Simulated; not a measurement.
# Response to strain in ScAl3

The reference is ScAl3 in the Cu3Au type structure (space group Pm-3m, No. 221; a = 4.0725 Å; relaxed with 0.1 eV smearing). Axes: x, y, z lie along the cube axes.

Strains are applied to the cell and any free atomic positions relax.

All numbers come from PBEsol, no spin-orbit coupling.

Candidates:
(a) tensor shear ε_xy = +1.67 %
(b) tensor shear ε_xy = +1.33 %
(c) tensor shear ε_xy = +0.67 %
(d) tensor shear ε_xy = +2.00 %

Notes on the quantities. energy relative to the base: free energy F.

Problem. Order them by energy relative to the base, highest first.

Solution. (d) tensor shear ε_xy = +2.00 % (+6.5 meV/atom), (a) tensor shear ε_xy = +1.67 % (+4.5 meV/atom), (b) tensor shear ε_xy = +1.33 % (+2.9 meV/atom), (c) tensor shear ε_xy = +0.67 % (+0.7 meV/atom)

Whether these cells are dynamically stable was not tested. The final runs are not spin-polarised.
